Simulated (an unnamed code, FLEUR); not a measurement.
A FLEUR input for a self-consistent single point of YbZnPb (P6_3mc, 6 atoms in the cell) (DFT, PBEsol, all-electron FLAPW (FLEUR), scalar-relativistic valence):

Input of the input generator:

```
YbZnPb
&input film=f /
1.0000000000 0.0000000055 0.0000000000
-0.5000000048 0.8660254010 0.0000000000
0.0000000000 0.0000000000 1.5934998963
8.8072687042
1.0 1.0 1.0

6
70 0.0000000000 0.0000000000 0.7576600000
70 0.0000000000 0.0000000000 0.2576600000
30 0.6666666667 0.3333333333 0.9414700000
30 0.3333333333 0.6666666667 0.4414700000
82 0.6666666667 0.3333333333 0.5418600000
82 0.3333333333 0.6666666667 0.0418600000

&comp jspins=1 /
&exco xctyp='PBEs' /
&kpt div1=6 div2=6 div3=3 gamma=t /
&end /
```

```xml
<?xml version="1.0" encoding="UTF-8" standalone="no"?>
<fleurInput fleurInputVersion="0.39">
   <comment>
      YbZnPb                                                                                              
   </comment>
   <calculationSetup>
      <cutoffs Kmax="4.0" Gmax="12.0" GmaxXC="12.0" numbands="0"/>
      <scfLoop itmax="80" minDistance="0.00001" maxIterBroyd="40" imix="Anderson" alpha="0.05" precondParam="0.0" spinf="2.0"/>
      <coreElectrons ctail="T" frcor="F" kcrel="0" coretail_lmax="0"/>
      <xcFunctional name="PBEs" relativisticCorrections="F"/>
      <magnetism jspins="1"/>
      <soc l_soc="F" theta="0.0" phi="0.0" spav="F"/>
      <expertModes spex="0" secvar="F"/>
      <geometryOptimization l_f="T" forcealpha="1.0" forcemix="BFGS" epsdisp="0.00001" epsforce="0.00001"/>
      <ldaU l_linMix="F" mixParam="0.05" spinf="1.0"/>
   </calculationSetup>
   <cell>
      <bzIntegration valenceElectrons="100.0" mode="gauss" fermiSmearingEnergy="0.00499791">
         <kPointListSelection listName="default-1"/>
         <!-- k-points included here -->
         <xi:include xmlns:xi="http://www.w3.org/2001/XInclude" href="kpts.xml"> </xi:include>
      </bzIntegration>
      <!-- symmetry operations included here -->
      <xi:include xmlns:xi="http://www.w3.org/2001/XInclude" href="sym.xml"> </xi:include>
      <bulkLattice scale="1.0">
         <bravaisMatrix>
            <row-1>    8.8072687042000002     0.0000000484399779     0.0000000000000000</row-1>
            <row-2>   -4.4036343943748895     7.6273184112695560     0.0000000000000000</row-2>
            <row-3>    0.0000000000000000     0.0000000000000000    14.0343817668289361</row-3>
         </bravaisMatrix>
      </bulkLattice>
   </cell>
   <atomSpecies>
      <species name="Ytterbium (Yb)" element="Yb" atomicNumber="70">
         <mtSphere radius="2.63" gridPoints="925" logIncrement="0.014"/>
         <atomicCutoffs lmax="10" lnonsphr="8"/>
         <electronConfig flipSpins="F">
            <coreConfig>(1s1/2) (2s1/2) (2p1/2) (2p3/2) (3s1/2) (3p1/2) (3p3/2) (4s1/2) (3d3/2) (3d5/2) (4p1/2) (4p3/2) (4d3/2) (4d5/2)</coreConfig>
            <valenceConfig>(5s1/2) (5p1/2) (5p3/2) (6s1/2) (4f5/2) (4f7/2)</valenceConfig>
         </electronConfig>
         <energyParameters s="6" p="6" d="5" f="4"/>
         <lo type="SCLO" l="0" n="5" eDeriv="0"/>
         <lo type="SCLO" l="1" n="5" eDeriv="0"/>
      </species>
      <species name="Zinc (Zn)" element="Zn" atomicNumber="30">
         <mtSphere radius="2.46" gridPoints="867" logIncrement="0.014"/>
         <atomicCutoffs lmax="10" lnonsphr="8"/>
         <electronConfig flipSpins="F">
            <coreConfig>(1s1/2) (2s1/2) (2p1/2) (2p3/2) (3s1/2) (3p1/2) (3p3/2)</coreConfig>
            <valenceConfig>(4s1/2) (3d3/2) (3d5/2)</valenceConfig>
         </electronConfig>
         <energyParameters s="4" p="4" d="3" f="4"/>
      </species>
      <species name="Lead (Pb)" element="Pb" atomicNumber="82">
         <mtSphere radius="2.46" gridPoints="867" logIncrement="0.016"/>
         <atomicCutoffs lmax="10" lnonsphr="8"/>
         <electronConfig flipSpins="F">
            <coreConfig>(1s1/2) (2s1/2) (2p1/2) (2p3/2) (3s1/2) (3p1/2) (3p3/2) (4s1/2) (3d3/2) (3d5/2) (4p1/2) (4p3/2) (5s1/2) (4d3/2) (4d5/2) (4f5/2) (4f7/2) (5p1/2) (5p3/2)</coreConfig>
            <valenceConfig>(6s1/2) (5d3/2) (5d5/2) (6p1/2) (6p3/2)</valenceConfig>
            <stateOccupation state="(6p1/2)" spinUp="0.3333333333333" spinDown="0.3333333333333"/>
            <stateOccupation state="(6p3/2)" spinUp="0.6666666666667" spinDown="0.6666666666667"/>
         </electronConfig>
         <energyParameters s="6" p="6" d="6" f="5"/>
         <lo type="SCLO" l="2" n="5" eDeriv="0"/>
      </species>
   </atomSpecies>
   <atomGroups>
      <atomGroup species="Ytterbium (Yb)">
         <relPos label="                   1">.0000000000 .0000000000 -.2423400000</relPos>
         <relPos label="                   2">.0000000000 .0000000000 .2576600000</relPos>
         <force calculate="T" relaxXYZ="TTT"/>
      </atomGroup>
      <atomGroup species="Zinc (Zn)">
         <relPos label="                   3">-1.000/3.000 1.000/3.000 -.0585300000</relPos>
         <relPos label="                   4">1.000/3.000 -1.000/3.000 .4414700000</relPos>
         <force calculate="T" relaxXYZ="TTT"/>
      </atomGroup>
      <atomGroup species="Lead (Pb)">
         <relPos label="                   5">-1.000/3.000 1.000/3.000 -.4581400000</relPos>
         <relPos label="                   6">1.000/3.000 -1.000/3.000 .0418600000</relPos>
         <force calculate="T" relaxXYZ="TTT"/>
      </atomGroup>
   </atomGroups>
   <output dos="F" band="F" slice="F">
      <checks vchk="F" cdinf="F"/>
      <bandDOS minEnergy="-.5*Htr" maxEnergy="0.5*Htr" sigma="0.015" storeEVData="T"/>
      <vacuumDOS vacdos="F" integ="F" star="F" nstars="0" locx1="0.0" locy1="0.0" locx2="0.0" locy2="0.0" nstm="0" tworkf="0.0"/>
      <unfoldingBand unfoldBand="F" supercellX="1" supercellY="1" supercellZ="1"/>
      <plotting iplot="0" polar="F">
         <plot TwoD="T" vec1="  1.0  0.0  0.0" vec2="  0.0  1.0  0.0" vec3="  0.0  0.0  1.0" zero="  0.0  0.0  0.0" file="plot"/>
      </plotting>
      <chargeDensitySlicing numkpt="0" minEigenval="0.0" maxEigenval="0.0" nnne="0" pallst="F"/>
      <specialOutput eonly="F"/>
      <magneticCircularDichroism mcd="F" energyLo="-10.0" energyUp="0.0"/>
   </output>
  <!-- We include the file relax.xml here to enable relaxations (see documentation) -->
  <xi:include xmlns:xi="http://www.w3.org/2001/XInclude" href="relax.xml"> <xi:fallback/> </xi:include>
</fleurInput>
```

Task: Translate this input to the unnamed code.

Result: One input that does it (others would too):

Unnamed-code input:
```yaml
# YbZnPb
crystal:
  lattice:
    - [4.660606, 0.000000, 0.000000]
    - [-2.330303, 4.036203, 0.000000]
    - [0.000000, 0.000000, 7.426675]
  atoms:
    - { symbol: Yb, position: [0.000000, 0.000000, 0.757660] }
    - { symbol: Yb, position: [0.000000, 0.000000, 0.257660] }
    - { symbol: Zn, position: [0.666667, 0.333333, 0.941470] }
    - { symbol: Zn, position: [0.333333, 0.666667, 0.441470] }
    - { symbol: Pb, position: [0.666667, 0.333333, 0.541860] }
    - { symbol: Pb, position: [0.333333, 0.666667, 0.041860] }
kpoints:
  mp_grid: { grid: [6, 6, 3] }
hamiltonian:
  xc: pbesol
  pseudopotentials: { paw: { folder: ./paw }, kind: paw }
scf:
  occupations: { method: gaussian, width: 0.01 Ry }
output:
  forces: true
  eigenvalues: true
  stress: true
```

Basis, cutoffs, solver keys and any potentials are the target program's own. This input uses DFT, PBEsol, plane waves, PAW files made with PBE. The width in Ry is rounded to four decimals.

The starting cell comes from a database of computed structures (which also holds hypothetical and non-ambient phases and stackings), without a prior relaxation at this level. For this run, on top of that: lattice scaled by 0.98.
